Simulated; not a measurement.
# Cu2Se in the anti-fluorite structure (space group Fm-3m, No. 225; a model cell, its experimental status unchecked)

```cif
data_Cu8Se4
_chemical_formula_sum 'Se4 Cu8'
_space_group_name_H-M_alt 'Fm-3m'
_space_group_IT_number 225
_space_group_name_Hall '-F 4 2 3'
_cell_length_a 5.83423
_cell_length_b 5.83423
_cell_length_c 5.83423
_cell_angle_alpha 90.000
_cell_angle_beta 90.000
_cell_angle_gamma 90.000
loop_
_atom_site_label
_atom_site_type_symbol
_atom_site_symmetry_multiplicity
_atom_site_Wyckoff_symbol
_atom_site_fract_x
_atom_site_fract_y
_atom_site_fract_z
_atom_site_occupancy
Se1 Se 4 a 0.00000 0.00000 0.00000 1
Cu1 Cu 8 c 0.25000 0.25000 0.25000 1
```
(The calculation used a cell of 3 atoms; values per cell refer to that cell.)

Method: PBE (plane waves to 420 eV, PAW, no SOC). k-mesh 14×14×14 (Γ-centred); smearing 0.05 eV (Fermi–Dirac).

- Volume per atom = 16.55 Å³
- Density = 6.89 g/cm³
- Band gap = zero
- Total energy = -6239.785 eV/atom (σ→0; compares only within this code and set-up)

No phonon test of stability was made. The final runs are not spin-polarised. The zero or small gap of Cu2Se can change with the level of theory.

The program is an electronic-structure code.
